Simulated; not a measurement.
Input:

```
SnS2
1.0
    0.00000     5.17904     5.17904
    5.17904     0.00000     5.17904
    5.17904     5.17904     0.00000
Sn S
4 8
Direct
  0.62500   0.12500   0.12500
  0.12500   0.12500   0.62500
  0.12500   0.62500   0.12500
  0.12500   0.12500   0.12500
  0.37006   0.87665   0.87665
  0.37335   0.37335   0.87994
  0.87665   0.37006   0.87665
  0.37335   0.37335   0.37335
  0.87665   0.87665   0.87665
  0.37335   0.87994   0.37335
  0.87665   0.87665   0.37006
  0.87994   0.37335   0.37335
```

These are PBEsol, rigid bands (plane waves, PAW, scalar-relativistic) values and carry that method's errors. How the cell was made: cell and atoms relaxed with PBEsol.

Q: Predict the hole conductivity mass (n e² τ/σ) at 300 K, by direction if it differs.

A: 0.89 mₑ.

Q: Predict the electron conductivity mass (n e² τ/σ) at 300 K, by direction if it differs.

A: 0.42 mₑ.

Q: And the band gap?

A: 1.06 eV at this level; semilocal functionals usually fall short of the measured gap.

Rigid bands, one relaxation time for all states, no polarons. Spin-orbit coupling is left out; where it splits the top of the valence band it changes the hole mass and lowers the gap by about a third of the splitting.

SnS2 (Fd-3m) is not the form stable at room temperature and pressure; it is a metastable, high-pressure, high- or low-temperature or hypothetical form.
